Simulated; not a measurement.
BaTe, response to strain

Consider BaTe in the rock salt structure (space group Fm-3m, No. 225; a = 7.064 Å). Axes: x, y, z lie along the cube axes.

Strains are applied to the cell and any free atomic positions relax; under biaxial strain the out-of-plane vector relaxes too.

The values are results of DFT with PBE, PAW potentials and a 420 eV plane-wave cutoff, no SOC, not measurements.

| biaxial strain, plane normal [111], relaxed out of plane (%) | out-of-plane strain (%) |
|---|---|
| -2.5 | 2.39 |
| -2.08 | 1.99 |
| -1.67 | 1.60 |
| -1.25 | 1.20 |
| -0.83 | ? |
| -0.42 | 0.41 |
| 0 | 0.00 |

Q: Fit ε⊥ = −νε + γε² (strains in %) to the rows shown and predict the withheld row.

A: Least squares on the printed values gives ν = 0.97 (the biaxial Poisson response) and γ = -0.004 (largest residual 0.01 %); this predicts 0.80 %, and the run gives 0.80 %, in agreement.

Whether these cells are dynamically stable was not tested.
